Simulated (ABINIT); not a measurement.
ABINIT is run on NaBr (Cm, 2 atoms in the cell), and the run fails. The aim is a self-consistent single point with DFT, revPBE, plane waves, norm-conserving pseudopotentials (PseudoDojo nc-sr-05 PBE standard, files made for PBE).

Cell that was meant: a = 4.1883 Å, b = 4.1883 Å, c = 4.1883 Å, α = 60.00°, β = 60.00°, γ = 60.00°.

Part of the input:

```
nshiftk 1
shiftk 0 0 0
nstep 50
diemac 12
prtwf 0
prtden 0
prtvol 1
```

Output, abridged:

```
            xcart      2.6493828783E-02  2.6275565301E-02  1.8798641927E-02
                       5.5700057028E+00  5.5702239663E+00  5.5777008897E+00
             xred      1.6600000000E-03  1.6990000000E-03  3.0350000000E-03
                       4.9834000000E-01  4.9830100000E-01  4.9696500000E-01
            znucl       11.00000   35.00000

--- !ERROR
src_file: m_chkinp.F90
src_line: 4101
mpi_rank: 0
message: |
    For the SCF case, one and only one of the input tolerance criteria
    toldff, tolrff, toldfe or tolvrs must differ from zero, while they are
    toldff=  0.000000E+00, tolrff=  0.000000E+00, toldfe=  0.000000E+00
    and tolvrs=  0.000000E+00 for idtset: 1
    Action: change your input file and resubmit the job.
...

--- !ERROR
src_file: m_chkinp.F90
src_line: 4218
mpi_rank: 0
message: |
    Checking consistency of input data against itself gave 1 inconsistency.
    The details of the problem can be found above (or in output or log file).
    In parallel, the details might not even be printed there. Then, try running in sequential to see the details.
...

 abinit_abort: decision taken to exit. Check above messages for more info
Abort(13) on node 0 (rank 0 in comm 0): application called MPI_Abort(MPI_COMM_WORLD, 13) - process 0

--- !ERROR
src_file: m_chkinp.F90
src_line: 4101
mpi_rank: 0
message: |
    For the SCF case, one and only one of the input tolerance criteria
    toldff, tolrff, toldfe or tolvrs must differ from zero, while they are
    toldff=  0.000000E+00, tolrff=  0.000000E+00, toldfe=  0.000000E+00
    and tolvrs=  0.000000E+00 for idtset: 1
    Action: change your input file and resubmit the job.
...

--- !ERROR
src_file: m_chkinp.F90
src_line: 4218
mpi_rank: 0
message: |
    Checking consistency of input data against itself gave 1 inconsistency.
    The details of the problem can be found above (or in output or log file).
    In parallel, the details might not even be printed there. Then, try running in sequential to see the details.
...
```

### Question
Read the log: what does the program object to, and what is the fix?

### Answer
The fault is no stopping criterion. The self-consistent loop needs one tolerance to decide when to stop. To fix it, give one tolerance. The program stopped before any SCF iteration.

An input that runs soundly differs in these lines (not the only fix; some lines may just follow from the change or write a value another way):
```diff
+tolvrs 1.0e-11
```

With that input, the run converged in 12 iterations: free energy E − TS -1676.52 eV; top of the valence band (on the code's own zero) 0.05 eV; gap on the k-point mesh 4.48 eV; pressure 2.65 GPa; largest force (vector length) 0.069 eV/Å (DFT, revPBE, plane waves, norm-conserving pseudopotentials (PseudoDojo nc-sr-05 PBE standard, files made for PBE)).

On the sound input: the starting cell comes from a database of computed structures (which also holds hypothetical and non-ambient phases and stackings), without a prior relaxation at this level. Its atoms were displaced at random from the sites of space group no. 225. The potentials were made for another functional than the one used.
